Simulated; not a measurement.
```xyz
5
Lattice="4.2272 0.0000 0.0000 0.0000 4.2272 0.0000 0.0000 0.0000 4.3286" Properties=species:S:1:pos:R:3 pbc="T T T"
Ba     0.0000     0.0000     0.0000
Zr     2.1136     2.1136     2.1643
O      2.1136     0.0000     2.1643
O      0.0000     2.1136     2.1643
O      2.1136     2.1136     0.0000
```

No spin polarisation.

All numbers come from PBE, without spin-orbit coupling. Settings: 8×8×8 k-points, 0.05 eV Fermi–Dirac smearing.

**Question.** Predict the band gap and stress.

**Answer.** 
- Band gap: 3.07 eV
- Stress (xx, yy, zz, yz, xz, xy; compression positive): (-1.78, -1.78, -6.13, 0.00, 0.00, 0.00) GPa

The cells carry an imposed strain or load. Stability against distortions was not tested. The cell was made from BaZrO$_{3}$ in the cubic perovskite structure (space group Pm-3m, No. 221) by this change: uniaxial strain ε_zz = +2.40 %.
